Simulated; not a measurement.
We look at the adsorption energy of TiCl4 on slab B, per molecule. Reaction: cell B + TiCl4 (gas) → cell A. A negative value means that the right-hand side lies lower.

Cell A: a slab of TiO2 (anatase, I4₁/amd) cut along (101), 95 atoms, rectangular cell of 10.42 × 11.40 Å (118.7 Å²), symmetry P1 within 0.02 Å, 13.5 Å thick under 14 Å of vacuum, in-plane vectors held at the crystal's; planes from bottom to top: O6 | Ti6O6 × 2 | O6 × 2 | Ti6O6 × 2 | O6 | H12O6 | Cl2 | Ti | Cl × 2, its two faces unlike (dipole correction applied); added, foreign or displaced atoms, above the top plane and within the planes: 12 times H bound to 1 O at 0.97 Å; TiCl4 with no bond to the solid, its Cl atoms pointing at the surface's OH groups and its Ti 6.49 Å from the nearest Ti of the slab; against B it holds TiCl4 more, on a cell with six atoms a plane; spin state with PBE: run without spin, k-point mesh 2×2×1.
```yaml
crystal:
  lattice:
    - [10.41622, 0.00000, 0.00000]
    - [0.00000, 11.39714, 0.00000]
    - [0.00000, 0.00000, 27.95068]
  atoms:
    - { symbol: Ti, position: [0.04411, 0.99780, 0.31369] }
    - { symbol: Ti, position: [0.81537, 0.16366, 0.33500] }
    - { symbol: Ti, position: [0.54415, 0.16445, 0.31371] }
    - { symbol: Ti, position: [0.31537, 0.99700, 0.33498] }
    - { symbol: O, position: [0.63127, 0.16583, 0.36857] }
    - { symbol: O, position: [0.85199, 0.99705, 0.33352] }
    - { symbol: O, position: [0.69929, 0.16326, 0.28369] }
    - { symbol: O, position: [0.99175, 0.16401, 0.30617] }
    - { symbol: O, position: [0.13111, 0.99930, 0.36858] }
    - { symbol: O, position: [0.35201, 0.16371, 0.33353] }
    - { symbol: O, position: [0.19926, 0.99654, 0.28369] }
    - { symbol: O, position: [0.49176, 0.99732, 0.30621] }
    - { symbol: Ti, position: [0.18764, 0.99961, 0.43534] }
    - { symbol: Ti, position: [0.97322, 0.15883, 0.47233] }
    - { symbol: Ti, position: [0.68753, 0.16634, 0.43535] }
    - { symbol: Ti, position: [0.47333, 0.99232, 0.47243] }
    - { symbol: O, position: [0.78586, 0.16962, 0.49610] }
    - { symbol: O, position: [0.99835, 0.99882, 0.46529] }
    - { symbol: O, position: [0.84931, 0.16255, 0.40887] }
    - { symbol: O, position: [0.14393, 0.16549, 0.44079] }
    - { symbol: O, position: [0.28598, 0.00276, 0.49612] }
    - { symbol: O, position: [0.49830, 0.16542, 0.46494] }
    - { symbol: O, position: [0.34922, 0.99576, 0.40883] }
    - { symbol: O, position: [0.64410, 0.99884, 0.44086] }
    - { symbol: Ti, position: [0.04415, 0.33112, 0.31370] }
    - { symbol: Ti, position: [0.81539, 0.49700, 0.33508] }
    - { symbol: Ti, position: [0.54414, 0.49781, 0.31376] }
    - { symbol: Ti, position: [0.31536, 0.33034, 0.33502] }
    - { symbol: O, position: [0.63115, 0.49945, 0.36865] }
    - { symbol: O, position: [0.85204, 0.33038, 0.33358] }
    - { symbol: O, position: [0.69932, 0.49646, 0.28377] }
    - { symbol: O, position: [0.99177, 0.49731, 0.30624] }
    - { symbol: O, position: [0.13126, 0.33256, 0.36859] }
    - { symbol: O, position: [0.35200, 0.49703, 0.33353] }
    - { symbol: O, position: [0.19931, 0.32989, 0.28372] }
    - { symbol: O, position: [0.49181, 0.33066, 0.30626] }
    - { symbol: Ti, position: [0.18723, 0.33302, 0.43540] }
    - { symbol: Ti, position: [0.97315, 0.49235, 0.47231] }
    - { symbol: Ti, position: [0.68733, 0.49973, 0.43544] }
    - { symbol: Ti, position: [0.47293, 0.32543, 0.47212] }
    - { symbol: O, position: [0.78594, 0.50243, 0.49611] }
    - { symbol: O, position: [0.99864, 0.33220, 0.46520] }
    - { symbol: O, position: [0.84920, 0.49598, 0.40895] }
    - { symbol: O, position: [0.14382, 0.49899, 0.44073] }
    - { symbol: O, position: [0.28574, 0.33626, 0.49610] }
    - { symbol: O, position: [0.49850, 0.49891, 0.46541] }
    - { symbol: O, position: [0.34922, 0.32932, 0.40893] }
    - { symbol: O, position: [0.64375, 0.33223, 0.44071] }
    - { symbol: Ti, position: [0.04412, 0.66447, 0.31371] }
    - { symbol: Ti, position: [0.81537, 0.83032, 0.33504] }
    - { symbol: Ti, position: [0.54411, 0.83111, 0.31375] }
    - { symbol: Ti, position: [0.31535, 0.66368, 0.33499] }
    - { symbol: O, position: [0.63108, 0.83266, 0.36865] }
    - { symbol: O, position: [0.85202, 0.66370, 0.33355] }
    - { symbol: O, position: [0.69926, 0.82981, 0.28375] }
    - { symbol: O, position: [0.99171, 0.83064, 0.30618] }
    - { symbol: O, position: [0.13119, 0.66614, 0.36859] }
    - { symbol: O, position: [0.35196, 0.83035, 0.33348] }
    - { symbol: O, position: [0.19925, 0.66309, 0.28370] }
    - { symbol: O, position: [0.49178, 0.66398, 0.30622] }
    - { symbol: Ti, position: [0.18770, 0.66630, 0.43534] }
    - { symbol: Ti, position: [0.97341, 0.82556, 0.47244] }
    - { symbol: Ti, position: [0.68766, 0.83304, 0.43540] }
    - { symbol: Ti, position: [0.47332, 0.65899, 0.47255] }
    - { symbol: O, position: [0.78609, 0.83610, 0.49616] }
    - { symbol: O, position: [0.99836, 0.66552, 0.46533] }
    - { symbol: O, position: [0.84927, 0.82920, 0.40886] }
    - { symbol: O, position: [0.14396, 0.83222, 0.44082] }
    - { symbol: O, position: [0.28590, 0.66937, 0.49615] }
    - { symbol: O, position: [0.49841, 0.83226, 0.46544] }
    - { symbol: O, position: [0.34930, 0.66257, 0.40888] }
    - { symbol: O, position: [0.64389, 0.66564, 0.44089] }
    - { symbol: O, position: [0.52910, 0.32731, 0.53539] }
    - { symbol: O, position: [0.02996, 0.82867, 0.53563] }
    - { symbol: O, position: [0.02953, 0.16201, 0.53557] }
    - { symbol: O, position: [0.52964, 0.99626, 0.53563] }
    - { symbol: O, position: [0.02953, 0.49518, 0.53556] }
    - { symbol: O, position: [0.52950, 0.66222, 0.53576] }
    - { symbol: H, position: [0.25781, 0.38369, 0.52302] }
    - { symbol: H, position: [0.75865, 0.88425, 0.52294] }
    - { symbol: H, position: [0.75811, 0.21739, 0.52295] }
    - { symbol: H, position: [0.25846, 0.05084, 0.52291] }
    - { symbol: H, position: [0.75816, 0.54921, 0.52324] }
    - { symbol: H, position: [0.25811, 0.71717, 0.52299] }
    - { symbol: H, position: [0.52896, 0.40290, 0.55153] }
    - { symbol: H, position: [0.03366, 0.90539, 0.55083] }
    - { symbol: H, position: [0.03253, 0.23863, 0.55087] }
    - { symbol: H, position: [0.53334, 0.07317, 0.55068] }
    - { symbol: H, position: [0.03302, 0.57183, 0.55081] }
    - { symbol: H, position: [0.53323, 0.73896, 0.55094] }
    - { symbol: Cl, position: [0.73289, 0.50226, 0.71723] }
    - { symbol: Ti, position: [0.58315, 0.37527, 0.69982] }
    - { symbol: Cl, position: [0.66756, 0.22786, 0.66111] }
    - { symbol: Cl, position: [0.49449, 0.31194, 0.76570] }
    - { symbol: Cl, position: [0.43785, 0.45978, 0.65521] }
```

Cell B: a slab of TiO2 (anatase, I4₁/amd) cut along (101), 90 atoms, rectangular cell of 10.42 × 11.40 Å (118.7 Å²), symmetry P1 within 0.02 Å, 7.5 Å thick under 16 Å of vacuum, in-plane vectors held at the crystal's; planes from bottom to top: O6 | Ti6O6 × 2 | O6 × 2 | Ti6O6 × 2 | O6 | H12O6, its two faces unlike (dipole correction applied); added, foreign or displaced atoms, above the top plane and within the planes: 12 times H bound to 1 O at 0.97 Å; spin state with PBE: run without spin, k-point mesh 2×2×1.
```
CELL_PARAMETERS angstrom
     10.41622     0.00000     0.00000
      0.00000    11.39714     0.00000
      0.00000     0.00000    23.37241
ATOMIC_POSITIONS crystal
  Ti 0.04542 0.99690 0.37817
  Ti 0.81664 0.16273 0.40362
  Ti 0.54542 0.16357 0.37817
  Ti 0.31664 0.99607 0.40362
  O  0.63258 0.16502 0.44376
  O  0.85338 0.99606 0.40189
  O  0.70075 0.16228 0.34225
  O  0.99311 0.16313 0.36917
  O  0.13258 0.99835 0.44376
  O  0.35338 0.16273 0.40189
  O  0.20075 0.99561 0.34225
  O  0.49311 0.99647 0.36917
  Ti 0.18875 0.99875 0.52367
  Ti 0.97439 0.15813 0.56780
  Ti 0.68875 0.16542 0.52367
  Ti 0.47439 0.99146 0.56780
  O  0.78723 0.16845 0.59622
  O  0.99958 0.99809 0.55939
  O  0.85058 0.16165 0.49200
  O  0.14494 0.16457 0.53005
  O  0.28723 0.00179 0.59622
  O  0.49958 0.16476 0.55939
  O  0.35058 0.99498 0.49200
  O  0.64494 0.99790 0.53005
  Ti 0.04542 0.33024 0.37817
  Ti 0.81664 0.49607 0.40362
  Ti 0.54542 0.49690 0.37817
  Ti 0.31664 0.32940 0.40362
  O  0.63258 0.49835 0.44376
  O  0.85338 0.32940 0.40189
  O  0.70075 0.49561 0.34225
  O  0.99311 0.49647 0.36917
  O  0.13258 0.33168 0.44376
  O  0.35338 0.49606 0.40189
  O  0.20075 0.32895 0.34225
  O  0.49311 0.32980 0.36917
  Ti 0.18875 0.33209 0.52367
  Ti 0.97439 0.49146 0.56780
  Ti 0.68875 0.49875 0.52367
  Ti 0.47439 0.32479 0.56780
  O  0.78723 0.50179 0.59622
  O  0.99958 0.33142 0.55939
  O  0.85058 0.49498 0.49200
  O  0.14494 0.49790 0.53005
  O  0.28723 0.33512 0.59622
  O  0.49958 0.49809 0.55939
  O  0.35058 0.32831 0.49200
  O  0.64494 0.33123 0.53005
  Ti 0.04542 0.66357 0.37817
  Ti 0.81664 0.82940 0.40362
  Ti 0.54542 0.83024 0.37817
  Ti 0.31664 0.66273 0.40362
  O  0.63258 0.83168 0.44376
  O  0.85338 0.66273 0.40189
  O  0.70075 0.82895 0.34225
  O  0.99311 0.82980 0.36917
  O  0.13258 0.66502 0.44376
  O  0.35338 0.82940 0.40189
  O  0.20075 0.66228 0.34225
  O  0.49311 0.66313 0.36917
  Ti 0.18875 0.66542 0.52367
  Ti 0.97439 0.82479 0.56780
  Ti 0.68875 0.83209 0.52367
  Ti 0.47439 0.65813 0.56780
  O  0.78723 0.83512 0.59622
  O  0.99958 0.66476 0.55939
  O  0.85058 0.82831 0.49200
  O  0.14494 0.83123 0.53005
  O  0.28723 0.66845 0.59622
  O  0.49958 0.83142 0.55939
  O  0.35058 0.66165 0.49200
  O  0.64494 0.66457 0.53005
  O  0.53069 0.32759 0.64344
  O  0.03069 0.82759 0.64344
  O  0.03069 0.16093 0.64344
  O  0.53069 0.99426 0.64344
  O  0.03069 0.49426 0.64344
  O  0.53069 0.66093 0.64344
  H  0.25952 0.38234 0.62851
  H  0.75952 0.88234 0.62851
  H  0.75952 0.21568 0.62851
  H  0.25952 0.04901 0.62851
  H  0.75952 0.54901 0.62851
  H  0.25952 0.71568 0.62851
  H  0.53440 0.40439 0.66154
  H  0.03440 0.90439 0.66154
  H  0.03440 0.23773 0.66154
  H  0.53440 0.07106 0.66154
  H  0.03440 0.57106 0.66154
  H  0.53440 0.73773 0.66154
```

Reference: an isolated TiCl4 molecule (singlet) in a box of 14 × 14 × 15 Å.

All numbers come from an electronic-structure code, plane waves with PAW, the program's default PAW set, cutoff 420 eV, 500 eV for r2SCAN. The structures are at rest with PBE, within the held lattices; other levels are single points on them. Neutral cells; Fermi-Dirac smearing of at most 0.05 eV in the solids, energies taken to zero width. The lattices are those relaxed with PBE, so at other levels the solids can be strained, which adds to the spread. Larger cells are relaxed from a start prepared with the learned potential CHGNet till forces fall under 0.03 eV/Å, which some starts already meet. A dispersion term (D3(BJ), or D4 for r2SCAN) was computed beside these levels and is taken off wherever the name lacks it. The PAW files were made for PBE and serve at the other functionals too. Space groups of crystals are read within 0.01 Å. No zero-point or thermal terms. The structures are the rest points that the relaxations reached, not proven lowest. Values are for these cell sizes. The added species isn't bonded to the surface, so dispersion should make up much of its binding. The levels named without a dispersion term, and the relaxation with PBE, leave it out and so understate how strongly the molecule is held.

Task: What is the computed value (r2SCAN)?

Result: -0.04 eV, for cell B + TiCl4 (gas) → cell A.

Task: List the value at the remaining levels and say how far they part.

Result: 
```
Functional  value (eV)  less r2SCAN
----------  ----------  -----------
PBE              -0.02         0.02
HSE06            -0.01         0.03
```

The levels shown span only 0.03 eV, too little to tell them apart.
